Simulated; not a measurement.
```yaml
crystal:
  lattice:
    - [-0.00900, 5.31418, 5.37443]
    - [5.31443, -0.00933, 5.37475]
    - [5.30502, 5.30509, 0.00008]
  atoms:
    - { symbol: Ce, position: [0.99741, 0.99297, 0.00267] }
    - { symbol: Zr, position: [0.00114, 0.99658, 0.49900] }
    - { symbol: Zr, position: [0.99984, 0.49534, 0.99169] }
    - { symbol: Ce, position: [0.99864, 0.49425, 0.50079] }
    - { symbol: Ce, position: [0.49866, 0.99422, 0.00204] }
    - { symbol: Zr, position: [0.49983, 0.99537, 0.50882] }
    - { symbol: Ce, position: [0.49737, 0.49297, 0.00267] }
    - { symbol: Zr, position: [0.50115, 0.49658, 0.49898] }
    - { symbol: O, position: [0.11629, 0.16153, 0.12172] }
    - { symbol: O, position: [0.16603, 0.11185, 0.59613] }
    - { symbol: O, position: [0.10495, 0.60053, 0.12313] }
    - { symbol: O, position: [0.10827, 0.60411, 0.66337] }
    - { symbol: O, position: [0.60490, 0.10058, 0.16709] }
    - { symbol: O, position: [0.60835, 0.10402, 0.61997] }
    - { symbol: O, position: [0.66604, 0.61182, 0.12172] }
    - { symbol: O, position: [0.61627, 0.66156, 0.59612] }
    - { symbol: O, position: [0.37716, 0.40553, 0.36718] }
    - { symbol: O, position: [0.40982, 0.37277, 0.84592] }
    - { symbol: O, position: [0.34311, 0.83864, 0.37879] }
    - { symbol: O, position: [0.36380, 0.85931, 0.89693] }
    - { symbol: O, position: [0.84313, 0.33862, 0.43514] }
    - { symbol: O, position: [0.86379, 0.35933, 0.87565] }
    - { symbol: O, position: [0.90986, 0.87275, 0.36716] }
    - { symbol: O, position: [0.87714, 0.90555, 0.84592] }
```

The numbers are results of PBE (plane waves to 420 eV, PAW), not measurements. Spin–orbit coupling is left out; the runs are not spin-polarised; PBE gaps are too small against experiment; cerium has no Hubbard term. Its k-point mesh 4×4×4, Fermi–Dirac width 0.01 eV.

### Question
Give the composition and order of this alloy cell, and its volume, bond lengths and gap.

### Answer
A 24-atom cell of (Ce,Zr)O2 started in the fluorite structure, site fractions Ce 0.500, Zr 0.500, short-range order -0.17 among the nearest mixed sites of the first mixed sublattice (0 is random, a negative value favours unlike neighbours), space group Ima2 at the end, reached from a start without symmetry (P1).
| Property | Result |
|---|---|
| volume per atom | 12.65 Å³ |
| Ce–O bonds (within 1.22 times the sum of covalent radii) | 2.358 Å on average, from 2.255 to 2.512 (32) |
| O–Zr bonds (within 1.22 times the sum of covalent radii) | 2.283 Å on average, from 2.020 to 2.732 (32) |
| PBE gap over the mesh and listed points off it | 1.69 eV |
